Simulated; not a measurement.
Levels about the gap of amorphous Sn$_{26}$O$_{30}$ (56 atoms in a cell of 1125 Å³, 5.26 g/cm³; zone centre alone, so wide bands show as single levels with stretches between that a denser mesh fills), at the geometry that PBE relaxed, where it gives 0.2 GPa on a denser mesh. The participation number counts the atoms over which a state spreads; weights are charges in smoothed Voronoi cells. The levels come from a single point, so bond lengths are those of that geometry. Method of the levels: PBE, scalar-relativistic without spin-orbit coupling. Sampling: the zone centre alone; Fermi-Dirac width 0.02 eV; no spin polarisation. With all Sn counted as Sn(II) the cell would be 8 electrons short, but Sn(IV) on some of the sites can balance the charge, so the composition alone doesn't call for holes in the valence band.

A CHGNet melt-quench gave the starting glass, which DFT then relaxed. O atoms were pushed apart under 1.9 Å during the dynamics, to hinder bonds among them. The hot cell started wider than the set density and was brought back towards it in steps. It is the lowest in DFT energy of 2 quenches. It is a model cell: composition and starting density were chosen by hand, and all elements were melted together. No dispersion term was used. Its density started from a set value of 5.90 and ended at 5.26 g/cm³. Cooling (nominally 120 K/ps over its main leg) ran many orders faster than in experiment, which tends to leave more defects and strain. Values belong to this one cell and scatter from quench to quench. The volume was free in the relaxation, at fixed shape. Stress components on the final sampling reach 1.0 GPa. On a 2×2×2 Γ-centred mesh force components of up to 0.15 eV/Å stay, since the relaxation ran on the zone centre alone.

| E - E(highest filled), eV | filling | participation number | largest on | weight Sn | weight O |
|---|---|---|---|---|---|
| -0.86 | filled | 21.6 | Sn, 3 neighbours | 0.50 | 0.50 |
| -0.73 | filled | 25.6 | Sn, 3 neighbours | 0.53 | 0.47 |
| -0.70 | filled | 26.7 | Sn, 3 neighbours | 0.49 | 0.51 |
| -0.61 | filled | 29.8 | Sn, 2 neighbours | 0.54 | 0.46 |
| -0.49 | filled | 25.7 | Sn, 4 neighbours | 0.49 | 0.51 |
| -0.36 | filled | 30.3 | Sn, 3 neighbours | 0.54 | 0.46 |
| 0.00 | filled | 17.0 | Sn, 4 neighbours | 0.54 | 0.46 |
| 1.52 | empty | 23.7 | Sn, 2 neighbours | 0.62 | 0.38 |
| 1.57 | empty | 26.1 | Sn, 2 neighbours | 0.64 | 0.36 |
| 1.74 | empty | 36.1 | Sn, 2 neighbours | 0.58 | 0.42 |
| 1.77 | empty | 32.9 | Sn, 5 neighbours | 0.60 | 0.40 |
| 1.90 | empty | 13.5 | Sn, 2 neighbours | 0.64 | 0.36 |
| 1.94 | empty | 30.3 | Sn, 3 neighbours | 0.60 | 0.40 |
| 2.11 | empty | 26.8 | Sn, 3 neighbours | 0.65 | 0.35 |

Most localised among these is the empty level at +1.90 eV, which still spreads over many atoms; its largest weight is on a Sn atom, which has 2 neighbours (O 2.14 Å, O 2.21 Å).
